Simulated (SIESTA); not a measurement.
Band structure of a sheet of TiSe2 (3 atoms in the cell).

```yaml
crystal:
  lattice:
    - [3.61602, 0.00000, 0.00000]
    - [-1.80801, 3.13156, 0.00000]
    - [0.00000, 0.00000, 16.94002]
  atoms:
    - { symbol: Ti, position: [0.01878, 0.00239, 0.49714] }
    - { symbol: Se, position: [0.34352, 0.64962, 0.58734] }
    - { symbol: Se, position: [0.63770, 0.34799, 0.41552] }
```

Method of the run: GGA PBE, numerical atomic orbitals DZP, PseudoDojo PBE standard norm-conserving potentials (rewritten from UPF to PSML) run with SIESTA.

Settings: XC.functional = GGA; XC.authors = PBE; potentials = PseudoDojo PBE standard; PAO.BasisSize = DZP; PAO.EnergyShift = 0.01 Ry; MeshCutoff = 350 Ry; kgrid.MonkhorstPack = 6 6 1; OccupationFunction = MP; OccupationMPOrder = 0; ElectronicTemperature = 580.23 K; MaxSCFIterations = 150; SCF.Mixer.Method = Pulay; SCF.Mixer.Weight = 0.2; SCF.Mixer.History = 8.

The starting cell was generated: these elements placed on a structure prototype, without a prior relaxation; it need not be a known phase or ordering of this composition. Its atoms were displaced at random. Spin polarisation is off, so a magnetic state, if there is one, cannot be reached. Values carry the incompleteness of an atom-centred basis.

Task: Predict the gap along the standard path and the places of the band edges.

Result: The gap along the path is 0.09 eV, from Γ to M; the smallest direct gap on it is 0.50 eV.

Levels in eV from the top of the valence band on the path, bands 19 to 23:
```tsv
point	19	20	21	22	23
Γ	-2.60	-0.99	-0.06	0.00	0.50
M	-2.62	-2.35	-1.87	-1.34	0.09
K	-3.84	-2.60	-2.21	-2.02	0.76
```

Higher empty bands are left out: an atom-centred basis made for the valence describes them poorly.
